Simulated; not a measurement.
Cs2AgBiBr6, pressure series

Start from Cs$_{2}$AgBiBr$_{6}$ (space group Fm-3m, No. 225).

```
CELL_PARAMETERS angstrom
      0.00000     5.73955     5.73955
      5.73955     0.00000     5.73955
      5.73955     5.73955     0.00000
ATOMIC_POSITIONS crystal
  Bi 0.00000 0.00000 0.00000
  Ag 0.50000 0.50000 0.50000
  Cs 0.25000 0.25000 0.25000
  Cs 0.75000 0.75000 0.75000
  Br 0.25134 0.74866 0.25134
  Br 0.25134 0.74866 0.74866
  Br 0.74866 0.25134 0.74866
  Br 0.74866 0.25134 0.25134
  Br 0.25134 0.25134 0.74866
  Br 0.74866 0.74866 0.25134
```

Cell and atoms are relaxed at each pressure.

Calculations: PBE (PAW; 420 eV plane waves; no SOC).

```tsv
pressure (GPa)	volume per atom (Å³/atom)
-2	44.442
-1	?
0	37.815
0.3	37.270
0.7	36.639
3	33.953
5	32.333
7.5	30.767
10	29.540
```

Problem. Fit the third-order Birch–Murnaghan form P(V) = (3B₀/2)[(V₀/V)^(7/3) − (V₀/V)^(5/3)]·[1 + (3/4)(B₀′ − 4)((V₀/V)^(2/3) − 1)] (squares taken in P) to the rows shown and predict the withheld row.

Solution. Least squares on the printed values gives V₀ = 37.868 Å³/atom, B₀ = 20.0 GPa, B₀′ = 5.7; this predicts 40.172 Å³/atom, and the run gives 40.091 Å³/atom, 0.081 lower.

Load acts through the strain it causes; cell and atoms are relaxed under it. Whether these cells are dynamically stable was not tested. No other phases were tried under pressure.
